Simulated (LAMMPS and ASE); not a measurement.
Interatomic potentials scored against PBE on 5 thermal frames of Pd (fcc), 32 atoms, from DFT MD at 300 K and 4 GPa (started from the crystal; by its diffusion the run was solid).

Reference: DFT, PBE, plane waves, the unnamed code's default PAW set, run with the unnamed code without spin polarization on a 2x2x2 k-mesh shifted by half a step, whose remaining sampling error enters the misses; rms force 0.48 eV/Å, static pressure 3.7 GPa, which carries the basis error of a finite cutoff. Potentials ran in LAMMPS and ASE. The MPtrj networks were trained on PBE and PBE+U, and their training set holds relaxations of crystals, many of these compositions among them. Potentials trained on another functional, or fitted to measurement, also carry the gap between that and the reference.

- EMT: effective-medium theory as shipped with ASE
- SevenNet-0: SevenNet-0, trained on MPtrj
- CHGNet 0.3.0: CHGNet 0.3.0, trained on MPtrj (PBE and PBE+U)
- MEAM library.meam-Pd: classical MD, LAMMPS pair style meam, file library.meam (library.meam-Pd)
- CHGNet r2SCAN: CHGNet transfer-learned on r2SCAN data
- fitted Lennard-Jones: Lennard-Jones 12-6 pair potential, with sigma and epsilon fitted to these very forces
- EAM-type universal-3 set of Foiles, Baskes and Daw: classical MD, LAMMPS pair style eam, the elements' _u3.eam files (universal-3 set of Foiles, Baskes and Daw)
- SevenNet-l3i5: SevenNet-l3i5, trained on MPtrj

```csv
potential,force RMSE (eV/Å),RMSE over rms force,force correlation,relative energy RMSE (meV/atom),static pressure miss (GPa)
EMT,0.16,0.33,0.99,1.4,-8.2
SevenNet-0,0.13,0.28,0.99,1.1,?
CHGNet 0.3.0,0.14,0.30,0.99,1.3,+0.6
MEAM library.meam-Pd,0.15,0.31,?,1.3,-8.1
CHGNet r2SCAN,0.33,0.70,0.95,2.9,-4.8
fitted Lennard-Jones,0.053,0.11,0.99,0.40,+10.2
"EAM-type universal-3 set of Foiles, Baskes and Daw",0.16,0.34,?,1.3,-8.3
SevenNet-l3i5,0.063,0.13,0.99,0.47,?
```

Problem. Complete the blanks.

Solution. 
- SevenNet-0, static pressure miss (GPa): +1.0
- EAM-type universal-3 set of Foiles, Baskes and Daw, force correlation: 0.99
- SevenNet-l3i5, static pressure miss (GPa): +0.9
- MEAM library.meam-Pd, force correlation: 0.95
